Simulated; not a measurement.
**Response to strain in Cs2AgBiBr6**

Consider Cs₂AgBiBr₆ (space group Fm-3m, No. 225; a = 11.477 Å). Axes: x, y, z lie along the cube axes.

Strains are applied to the cell and any free atomic positions relax; under biaxial strain the out-of-plane vector relaxes too.

The values are results of Kohn–Sham DFT with the PBE functional, run with PAW and 420 eV plane waves, spin-orbit coupling left out, not measurements.

Candidates:
(a) uniaxial strain ε_zz = −4.09 %
(b) strain tensor (xx, yy, zz, yz, xz, xy) = (+1.35, −0.15, −0.73, +1.10, −0.35, −0.64) %
(c) biaxial strain −2.72 %, plane normal [001], relaxed out of plane
(d) tensor shear ε_xz = +2.34 %

Notes on the quantities. energy relative to the base: free energy F.

Q: Order them by energy relative to the base, lowest first.

A: (b) strain tensor (xx, yy, zz, yz, xz, xy) = (+1.35, −0.15, −0.73, +1.10, −0.35, −0.64) % (+1.0 meV/atom), (d) tensor shear ε_xz = +2.34 % (+1.7 meV/atom), (c) biaxial strain −2.72 %, plane normal [001], relaxed out of plane (+6.9 meV/atom), (a) uniaxial strain ε_zz = −4.09 % (+8.0 meV/atom)

Whether these cells are dynamically stable was not tested.
